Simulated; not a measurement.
monolayer InSe under biaxial strain, atoms relaxed at each strain; no spin-orbit coupling. Depth of the conduction edge below the vacuum level, read on the runs' k-meshes; the valley that forms the edge may change with strain.

Computed with PBE (plane waves to 420 eV, PAW).

```tsv
run	strain (%)	conduction edge below vacuum (eV)
-4 %	-4	4.10
-2 %	-2	4.31
+0 %	0	4.54
+2 %	2	4.77
+4 %	4	?
+6 %	6	5.22
```

Fit a straight line y = a·x + b by least squares to the 5 complete rows (x: strain (%); y: conduction edge below vacuum (eV)).

the means are x̄ = 0.40 and ȳ = 4.5880; Σ(x − x̄)² = 59.200 and Σ(x − x̄)(y − ȳ) = 6.6640, so a = 0.113 and b = ȳ − a·x̄ = 4.543. The largest residual is 0.008. The edge moves by -0.113 eV on the absolute scale for each 1 % of biaxial strain.

What does the line predict for the withheld row, +4 %, and what did the calculation give?

the line gives 4.99; the calculation gave 5.00, a miss of 0.01, of the size of the fitted rows' scatter and rounding.
